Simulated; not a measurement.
The reference is Rh in the fcc (Cu type) structure (space group Fm-3m, No. 225; a = 3.832 Å; relaxed with 0.1 eV smearing). Axes: x, y, z lie along the cube axes.

Structures relaxed with PBE/PAW, no spin-orbit coupling.

Base:

Simulated powder pattern, Cu Kα1, λ = 1.54056 Å (kinematic, ideal powder, no thermal factors, no anomalous dispersion; the 10 strongest lines at most, above 2 %, up to 2θ = 90°):

```json
[
 {"2θ (°)": "40.75", "I/Imax (%)": "100", "hkl": "(111)"},
 {"2θ (°)": "47.41", "I/Imax (%)": "48", "hkl": "(200)"},
 {"2θ (°)": "69.30", "I/Imax (%)": "29", "hkl": "(220)"},
 {"2θ (°)": "83.62", "I/Imax (%)": "35", "hkl": "(311)"},
 {"2θ (°)": "88.27", "I/Imax (%)": "10", "hkl": "(222)"}
]
```

After one change:

Simulated powder pattern, Cu Kα1, λ = 1.54056 Å (kinematic, ideal powder, no thermal factors, no anomalous dispersion; the 10 strongest lines at most, above 2 %, up to 2θ = 90°):

| 2θ (°) | I/Imax (%) |
|---|---|
| 41.19 | 100 |
| 47.41 | 33 |
| 48.97 | 15 |
| 69.30 | 10 |
| 70.54 | 19 |
| 83.92 | 24 |
| 86.25 | 11 |
| 89.43 | 11 |

### Question
Name the change that was made.
(A) uniaxial strain ε_zz = +0.50 %
(B) uniaxial strain ε_zz = −2.50 %
(C) uniaxial strain ε_zz = −3.00 %
(D) uniaxial strain ε_zz = +2.00 %

### Answer
C, uniaxial strain ε_zz = −3.00 %. Its volume per atom is 13.65 Å³ against 14.07 Å³, and its space group is I4/mmm (No. 139).

Stability against distortions was not tested. The final runs are not spin-polarised. Rh lies near a magnetic instability that expansion can trigger; it was not tested.
